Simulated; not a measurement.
## A self-consistent single point of the (001) slab of TiO2 (cut from a parent of space group no. 136; 24 atoms in the cell) with the unnamed code

Method of the run: PBEsol, PAW files made with PBE (plane waves; the unnamed code).

The input file:

Unnamed-code input:
```yaml
crystal:
  lattice:
    - [4.57546100, 0.00000000, 0.00000000]
    - [0.00000000, 4.57546100, 0.00000000]
    - [0.00000000, 0.00000000, 20.35730000]
  atoms:
    - { symbol: Ti, position_ang: [2.28773050, 2.28773050, 6.47960645] }
    - { symbol: Ti, position_ang: [0.00000000, 0.00000000, 4.99999717] }
    - { symbol: Ti, position_ang: [2.28773050, 2.28773050, 9.43880465] }
    - { symbol: Ti, position_ang: [0.00000000, 0.00000000, 7.95919537] }
    - { symbol: Ti, position_ang: [2.28773050, 2.28773050, 12.39810463] }
    - { symbol: Ti, position_ang: [0.00000000, 0.00000000, 10.91849535] }
    - { symbol: Ti, position_ang: [2.28773050, 2.28773050, 15.35730283] }
    - { symbol: Ti, position_ang: [0.00000000, 0.00000000, 13.87769355] }
    - { symbol: O, position_ang: [3.18305671, 3.18305671, 4.99999717] }
    - { symbol: O, position_ang: [1.39240429, 1.39240429, 4.99999717] }
    - { symbol: O, position_ang: [3.68013479, 0.89532621, 6.47960645] }
    - { symbol: O, position_ang: [0.89532621, 3.68013479, 6.47960645] }
    - { symbol: O, position_ang: [3.18305671, 3.18305671, 7.95919537] }
    - { symbol: O, position_ang: [1.39240429, 1.39240429, 7.95919537] }
    - { symbol: O, position_ang: [3.68013479, 0.89532621, 9.43880465] }
    - { symbol: O, position_ang: [0.89532621, 3.68013479, 9.43880465] }
    - { symbol: O, position_ang: [3.18305671, 3.18305671, 10.91849535] }
    - { symbol: O, position_ang: [1.39240429, 1.39240429, 10.91849535] }
    - { symbol: O, position_ang: [3.68013479, 0.89532621, 12.39810463] }
    - { symbol: O, position_ang: [0.89532621, 3.68013479, 12.39810463] }
    - { symbol: O, position_ang: [3.18305671, 3.18305671, 13.87769355] }
    - { symbol: O, position_ang: [1.39240429, 1.39240429, 13.87769355] }
    - { symbol: O, position_ang: [3.68013479, 0.89532621, 15.35730283] }
    - { symbol: O, position_ang: [0.89532621, 3.68013479, 15.35730283] }
kpoints:
  mp_grid: { grid: [3, 3, 1] }
hamiltonian:
  xc: pbesol
  pseudopotentials: { paw: { folder: ./paw }, kind: paw }
scf:
  occupations: { method: fermi_dirac, width: 0.1 }
output:
  forces: true
  eigenvalues: true
  stress: true
```

Output (repeated stretches shortened):

```
WARN basis.ecutwfc = 420 eV, the default
WARN dft: RAYON_NUM_THREADS=1 ignored (pool sized by the plan → 1); use --threads N
Pseudopotentials: kind: paw
Pseudopotential: Ti, paw, valence charge 12
Pseudopotential: O, paw, valence charge 6
Crystal: 24 atoms, lattice volume = 426.177 Å³
Basis set: ecut = 420 eV, 8341 PW (Γ), exchange–correlation on 64×64×288 points (8 copies of the dense FFT grid, shifted against one another)
Bands: 120, of which v1, the nominal top of the filled ones, is band 96 counted from 1 (95 counted from 0)
Symmetry: 8 space group operations
Space group: P-421m (ITA 113), of the structure as read, at distance tolerance 7.5e-5 Å
k-points: 3 of 9
PAW frozen core: Ti, regenerated for the run's functional, and the local potential with it
PAW frozen core: O, regenerated for the run's functional, and the local potential with it
Initial density: superposition of atomic densities (neutral atoms: chi_scale 0, normalization atom)
Initial wavefunctions: pseudopotential atomic-orbital guess
Eigensolver: davidson
Functional: x = pbesol(κ = 0.804, μ = 0.12345679012345678), c = pbesol(β = 0.046)
SCF iter   1: F=—  HF=-28830.977591 eV  |F-HF|=—  |Δ(HF+E_count)|=         —  Δρ=1.84e-1  dr2=1.61e2  ethr=3.10e-3  ⟨swp⟩=5.0  Hψ=1278  notcnv=0
all-band conjugate gradients solve this SCF's bands
preconditioner: auto → Resta (q_TF=auto, 2.389 Å⁻¹)
SCF iter   2: F=—  HF=-28810.506870 eV  |F-HF|=—  |Δ(HF+E_count)|=    2.05e1  Δρ=2.49e-1  dr2=3.15e2  ethr=3.10e-3  ⟨swp⟩=4.0  Hψ=952  notcnv=0  defer=52
preconditioner: auto → LDOS
SCF iter   3: F=—  HF=-28793.934526 eV  |F-HF|=—  |Δ(HF+E_count)|=    1.66e1  Δρ=4.41e-2  dr2=1.19e1  ethr=3.10e-3  ⟨swp⟩=4.0  Hψ=992  notcnv=0  defer=1
SCF iter   4: F=—  HF=-28792.828206 eV  |F-HF|=—  |Δ(HF+E_count)|=    1.11e0  Δρ=2.56e-2  dr2=8.97e0  ethr=3.10e-3  ⟨swp⟩=8.0  Hψ=1336  notcnv=0  defer=2
SCF iter   5: F=—  HF=-28792.237257 eV  |F-HF|=—  |Δ(HF+E_count)|=   5.91e-1  Δρ=2.44e-2  dr2=4.29e0  ethr=3.10e-3  ⟨swp⟩=4.3  Hψ=802  notcnv=0  defer=6
SCF iter   6: F=—  HF=-28791.854182 eV  |F-HF|=—  |Δ(HF+E_count)|=   3.83e-1  Δρ=1.16e-2  dr2=7.81e-1  ethr=2.24e-3  ⟨swp⟩=4.0  Hψ=485  notcnv=0
SCF iter   7: F=—  HF=-28791.772948 eV  |F-HF|=—  |Δ(HF+E_count)|=   8.12e-2  Δρ=5.91e-3  dr2=2.00e-1  ethr=4.07e-4  ⟨swp⟩=3.3  Hψ=744  notcnv=0
SCF iter   8: F=—  HF=-28791.755181 eV  |F-HF|=—  |Δ(HF+E_count)|=   1.78e-2  Δρ=3.18e-3  dr2=6.31e-2  ethr=1.04e-4  ⟨swp⟩=2.0  Hψ=461  notcnv=0
SCF iter   9: F=—  HF=-28791.749116 eV  |F-HF|=—  |Δ(HF+E_count)|=   6.06e-3  Δρ=1.47e-3  dr2=1.16e-2  ethr=3.29e-5  ⟨swp⟩=2.0  Hψ=455  notcnv=0
SCF iter  10: F=—  HF=-28791.747860 eV  |F-HF|=—  |Δ(HF+E_count)|=   1.26e-3  Δρ=5.98e-4  dr2=2.44e-3  ethr=6.06e-6  ⟨swp⟩=2.0  Hψ=521  notcnv=0
SCF iter  11: F=—  HF=-28791.747751 eV  |F-HF|=—  |Δ(HF+E_count)|=   1.08e-4  Δρ=3.27e-4  dr2=6.03e-4  ethr=1.27e-6  ⟨swp⟩=2.0  Hψ=495  notcnv=0
SCF iter  12: F=—  HF=-28791.747746 eV  |F-HF|=—  |Δ(HF+E_count)|=   5.44e-6  Δρ=1.66e-4  dr2=1.12e-4  ethr=3.14e-7  ⟨swp⟩=2.0  Hψ=509  notcnv=0
SCF iter  13: F=—  HF=-28791.747792 eV  |F-HF|=—  |Δ(HF+E_count)|=   4.58e-5  Δρ=8.29e-5  dr2=4.91e-5  ethr=5.83e-8  ⟨swp⟩=2.0  Hψ=511  notcnv=0
SCF iter  14: F=—  HF=-28791.747814 eV  |F-HF|=—  |Δ(HF+E_count)|=   2.21e-5  Δρ=4.08e-5  dr2=8.58e-6  ethr=2.56e-8  ⟨swp⟩=2.0  Hψ=491  notcnv=0
SCF iter  15: F=—  HF=-28791.747818 eV  |F-HF|=—  |Δ(HF+E_count)|=   4.01e-6  Δρ=1.54e-5  dr2=9.76e-7  ethr=4.47e-9  ⟨swp⟩=2.0  Hψ=531  notcnv=0
SCF iter  16: F=—  HF=-28791.747818 eV  |F-HF|=—  |Δ(HF+E_count)|=   3.14e-7  Δρ=6.41e-6  dr2=1.05e-7  ethr=5.08e-10  ⟨swp⟩=2.0  Hψ=507  notcnv=0
SCF iter  17: F=-28791.747818 eV  HF=-28791.747818 eV  |F-HF|=7.29e-9  |Δ(HF+E_count)|=   6.22e-8  Δρ=3.24e-6  dr2=3.33e-8  ethr=5.21e-11  ⟨swp⟩=8.3  Hψ=1555  notcnv=0
SCF 1 converged in 17 iterations: F = -28791.747818 eV  dr2 = 3.33e-8
SCF converged after 17 iterations
Free energy (F): -28791.747818 eV
Harris-Foulkes:  -28791.747818 eV  (|F-HF|=7.29e-9)
Internal energy: -28791.745862 eV  (E = F + TS)
E sigma→0 (E₀):  -28791.746840 eV
Entropy (-TS):   -0.001957 eV (-0.082 meV/atom)
Fermi energy:    3.998564 eV
--- Per-component energies (eV) ---
  E_band       = -2675.869228
  E_kinetic    = 4896.614292
  E_local      = -108402.774159  (includes V_loc(G=0)·N_el)
  E_nonlocal   = 1308.725913
  E_hartree    = 52085.583926
  E_xc         = -2049.894681
  E_vxc        = -2606.897151  (∫ρ·V_xc dr)
  E_paw        = -10624.785448  (= ΣΔE_a)
  E_vpaw       = -2042.694703  (= ΣTr[D̂ρ^β])
  E_aug_tail   = 0.011777  (compensation charges beyond the density's cutoff)
  E_ewald      = 33993.092836
  E_core_change = 1.679683  (= ΣΔE_core)
  E_smearing   = -0.001957  (= −TS)
  E_closure    = 0.000000  (closes the sum)
  Σ components = -28791.747818   (vs F -28791.747818, Δ=0.00e0)
--- Forces (eV/Å), atoms counted from 1 ---
  atom   1  Ti    -0.00000000    -0.00000000    -2.75469581
  atom   2  Ti     0.00000000     0.00000000     4.43798865
  atom   3  Ti     0.00000000    -0.00000000    -0.15243955
  atom   4  Ti    -0.00000000    -0.00000000     0.39451423
  atom   5  Ti    -0.00000000     0.00000000    -0.39451423
  atom   6  Ti     0.00000000     0.00000000     0.15243955
  atom   7  Ti     0.00000000     0.00000000    -4.43798865
  atom   8  Ti    -0.00000000     0.00000000     2.75469581
  atom   9  O      1.98760014     1.98760014    -0.04113706
  atom  10  O     -1.98760014    -1.98760014    -0.04113706
  atom  11  O      0.72751227    -0.72751227    -0.97479691
  atom  12  O     -0.72751227     0.72751227    -0.97479691
  atom  13  O      0.07630059     0.07630059     0.23630903
  atom  14  O     -0.07630059    -0.07630059     0.23630903
  atom  15  O      0.03442271    -0.03442271    -0.09161272
  atom  16  O     -0.03442271     0.03442271    -0.09161272
  atom  17  O     -0.03442271    -0.03442271     0.09161272
  atom  18  O      0.03442271     0.03442271     0.09161272
  atom  19  O     -0.07630059     0.07630059    -0.23630903
  atom  20  O      0.07630059    -0.07630059    -0.23630903
  atom  21  O     -0.72751227    -0.72751227     0.97479691
  atom  22  O      0.72751227     0.72751227     0.97479691
  atom  23  O     -1.98760014     1.98760014     0.04113706
  atom  24  O      1.98760014    -1.98760014     0.04113706
  max |Σ_I F_I| component: 4.51e-16 eV/Å
--- Stress (GPa, compression-positive) ---
       -4.337268       0.000000       0.000000
        0.000000      -4.337268       0.000000
        0.000000       0.000000      -5.137388
  P = ⅓ Tr σ = -4.6040 GPa (-46.040 kbar)
  The stress holds the Pulay correction. Without it, at fixed plane waves, as pw.x and ABINIT print it: P = -4.8825 GPa
--- Band table (eV) ---
  k-point 0: bands = ["-53.9453", "-53.9453", "-53.4618", "-53.4582", "-53.4009", "-53.3953", "-53.1246", "-53.1246", "-30.5235", "-30.5232", "-30.3817", "-30.3817", "-30.0336", "-30.0299", "-29.9887", "-29.9887", "-29.8788", "-29.8788", "-29.8230", [...]
  k-point 1: bands = ["-53.9452", "-53.9452", "-53.4605", "-53.4587", "-53.3998", "-53.3970", "-53.1246", "-53.1246", "-30.5245", "-30.5244", "-30.3809", "-30.3809", "-30.0416", "-30.0402", "-29.9886", "-29.9885", "-29.8616", "-29.8567", "-29.8377", [...]
  k-point 2: bands = ["-53.9452", "-53.9452", "-53.4599", "-53.4590", "-53.3991", "-53.3977", "-53.1246", "-53.1246", "-30.5241", "-30.5231", "-30.3834", "-30.3818", "-30.0395", "-30.0321", "-29.9913", "-29.9898", "-29.8868", "-29.8634", "-29.8347", [...]
```

The run converged in 17 iterations.

The starting cell comes from a database of computed structures (which also holds hypothetical and non-ambient phases and stackings), without a prior relaxation at this level. The slab is cut from that crystal, and its faces are unrelaxed. Its lattice was rescaled in the plane by a random factor within 2.5 % of one. Spin polarisation is off, though cut faces can carry moments; a gap of a slab can lie between surface states. Forces in this geometry exceed 1 eV/Å.
